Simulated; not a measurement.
# Thickness series in PbIF

Start from PbIF (space group P4/nmm, No. 129; a = 4.210 Å, c = 8.901 Å).

Free-standing slabs (6 atom(s) a layer) normal to the stacking axis with 15 Å of vacuum; in-plane cell relaxed.

Calculations: r2SCAN+rVV10/PAW, without spin-orbit coupling.

Notes on the quantities. excess energy per area of both faces: slab less bulk energy over the cell's area: twice a surface energy.

```tsv
change	excess energy per area of both faces	gap character	band gap	thickness between the outermost nuclei
base	–	–	2.14 eV	–
1 layer	0.26 J/m²	indirect, X → Γ	2.73 eV	6.11 Å
2 layers	0.27 J/m²	direct at Γ	[?]	[?]
3 layers	0.27 J/m²	direct at Γ	2.30 eV	24.01 Å
```

Task: Fill in the withheld entries from the trend.

Result: 
- 2 layers, band gap: 2.42 eV
- 2 layers, thickness between the outermost nuclei: 15.08 Å

The excess energy carries the mismatch between the slab's and the bulk's meshes. With I and Pb present, leaving out spin-orbit coupling can change the band edges. No phonon test of stability was made.
